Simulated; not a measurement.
## Worked sum: energy of one form of BeSnN2 over another

We look at the energy of one form of BeSnN2 over another. The value is E(A) − E(B), in meV per atom.

A: BeSnN2 (R-3m), 4 atoms in the cell; this is a structure built by hand that this text hasn't matched to a measured one.
```yaml
crystal:
  lattice:
    - [-1.51996, 2.63265, 0.00000]
    - [-3.03993, 0.00000, 0.00000]
    - [-1.51996, 0.87755, 4.78805]
  atoms:
    - { symbol: Be, position: [0.00000, 0.00000, 0.00000] }
    - { symbol: Sn, position: [0.50000, 0.50000, 0.50000] }
    - { symbol: N, position: [0.74247, 0.74247, 0.77259] }
    - { symbol: N, position: [0.25753, 0.25753, 0.22741] }
```

B: BeSnN2 (Pna2₁), 16 atoms in the cell; this is a structure built by hand that this text hasn't matched to a measured one.
```xyz
16
Lattice="0.0000 0.0000 5.1025 5.4856 0.0000 0.0000 0.0000 6.2271 0.0000" Properties=species:S:1:pos:R:3 pbc="T T T"
Sn     3.3142     5.4675     5.0869
Sn     2.1714     0.7596     2.5356
Sn     4.9142     2.3539     2.5356
Sn     0.5714     3.8732     5.0869
Be     0.4131     0.7769    -0.0030
Be     5.0726     5.4502     2.5483
Be     2.3298     3.8904     2.5483
Be     3.1559     2.3367    -0.0030
N      3.3192     5.2968     2.0703
N      2.1664     0.9303     4.6216
N      4.9092     2.1833     4.6216
N      0.5764     4.0438     2.0703
N      3.0204     2.4935     1.7549
N      2.4652     3.7336     4.3062
N      5.2080     5.6070     4.3062
N      0.2776     0.6201     1.7549
```

Method: PAW, neutral cells at 0 K with nuclei at rest, on structures from PBE+D3(BJ). The program runs with its PAW set soft_1. Other levels take these structures. The lattices are those relaxed with PBE+D3(BJ), so at other levels the solids can be strained, which adds to the spread. Space groups of crystals are read within 0.01 Å. The runs are scalar-relativistic, without spin-orbit coupling. No phonons were computed, so the higher form may be unstable once its symmetry is let go.

Total energies of the cells in eV, at zero smearing width. They compare only within one column; the weights balance every element.

```csv
cell,atoms,weight,PBE+D3(BJ),RPBE
A: BeSnN2 (R-3m),4,+4,-6885.32937,-6896.41912
B: BeSnN2 (Pna2₁),16,−1,-27549.49027,-27594.56092
```

PBE+D3(BJ): 4 × (-6885.32937) − (-27549.49027) = 8.173 eV; dividing by 16 atoms gives 511 meV/atom.

RPBE: 4 × (-6896.41912) − (-27594.56092) = 8.884 eV; dividing by 16 atoms gives 555 meV/atom.

What follows from the PBE+D3(BJ) value: Against the thermal energy at 300 K, k_BT = 25.9 meV, the difference of 510.8 meV per atom is 20 k_BT. To turn the order at 1000 K, where k_BT = 86.2 meV, the higher one would need 5.9 k_B per atom more entropy.
